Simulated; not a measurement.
## What x(As) = 0.25, 8 atoms, Pmm2 does to BP

The reference is BP in the zinc blende structure (space group F-43m, No. 216; a = 4.5483 Å).

The other end (x = 1) is BAs in the zinc blende structure (space group F-43m, No. 216): 13.90 Å³/atom, gap 1.21 eV.

Modification: a fraction x = 0.25 of the P sites is given to As, ordered in a cell of 8 atoms (starting symmetry Pmm2) and fully relaxed.

Computed with PBE, PAW, 420 eV (without spin-orbit coupling), earlier PAW set. Settings: 10×5×7 k-points, 0.05 eV Fermi–Dirac smearing, for the changed cell.

```tsv
quantity	base	changed	shift
volume per atom	11.76 Å³	12.26 Å³	+0.50 Å³
density	2.95 g/cm³	3.57 g/cm³	+0.62 g/cm³
shortest interatomic distance	196.9 pm	195.8 pm	-1.1 pm
band gap	1.25 eV	1.15 eV	-0.10 eV
gap character (in this cell's own zone, which can be folded)	–	indirect, Γ → Γ–Z (40 % along)	–
electron mass	1.3 mₑ along k, 0.23 mₑ across (off the special points)	1.2 mₑ along k, 0.22 mₑ across (off the special points)	–
hole mass	–	0.15 mₑ along a, 2.9 mₑ along b, 0.26 mₑ along c (at Γ)	–
valence-band top at Γ (three highest levels, from the VBM)	0.00, 0.00, 0.00 eV	0.00, -0.06, -0.10 eV	–
mixing energy	–	+9 meV/atom	–
deviation of the volume from the linear (Vegard-type) interpolation	–	-0.3 %	–
bowing parameter b of this ordering, from Eg = [1−x] Eg[0] + x Eg[1] − b x [1−x]	–	0.5 eV	–
mean first-shell distances	–	P–B 1.978 Å (end compound 1.969 Å), As–B 2.058 Å (end compound 2.082 Å)	–
```

Final structure:

```yaml
crystal:
  lattice:
    - [3.26059, 0.00000, 0.00000]
    - [0.00000, 6.52290, 0.00000]
    - [0.00000, 0.00000, 4.61297]
  atoms:
    - { symbol: P, position: [0.50000, 0.00000, 0.74781] }
    - { symbol: P, position: [0.00000, 0.75443, 0.24999] }
    - { symbol: As, position: [0.50000, 0.50000, 0.75179] }
    - { symbol: P, position: [0.00000, 0.24557, 0.24999] }
    - { symbol: B, position: [0.00000, 0.00000, 0.99417] }
    - { symbol: B, position: [0.50000, 0.75965, 0.49342] }
    - { symbol: B, position: [0.00000, 0.50000, 0.01942] }
    - { symbol: B, position: [0.50000, 0.24035, 0.49342] }
```

Each cell is one ordered arrangement of few atoms, which overstates ordering effects compared with a random alloy. Effective masses come from finite differences of ±0.01 Å⁻¹. Along k means along the line from Γ to the band edge. Stability against distortions was not tested. Labels are those of the standard path for the cell's own space group.
